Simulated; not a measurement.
Start from MgSe in the rock salt structure (space group Fm-3m, No. 225; a = 5.4722 Å). Axes: x, y, z lie along the cube axes.

The values are results of r2SCAN/PAW, no SOC, not measurements.

Free-standing slabs (2 atom(s) a layer) normal to the z axis with 15 Å of vacuum; in-plane cell held at bulk.

One change was made to it. Results:

```tsv
quantity	base	after
shortest interatomic distance	2.736 Å	2.616 Å
gap character	indirect, Γ → X	indirect, Γ → M
```

### Question
Which change produced these results?
A. 5 layers
B. 1 layer

### Answer
A, 5 layers. The single layer was started flat and symmetry kept it so (buckling was not tried), so with the in-plane cell held it keeps the bulk distance of 2.736 Å; thicker slabs can shorten bonds between layers. 4 layers gives 2.619 Å, almost the same as 5. For comparison, the gap character in the other runs: 4 layers gives indirect, Γ–X (29 % along) → M; 1 layer gives direct at M.

Whether these cells are dynamically stable was not tested. k-point labels follow each cell's own Brillouin zone.
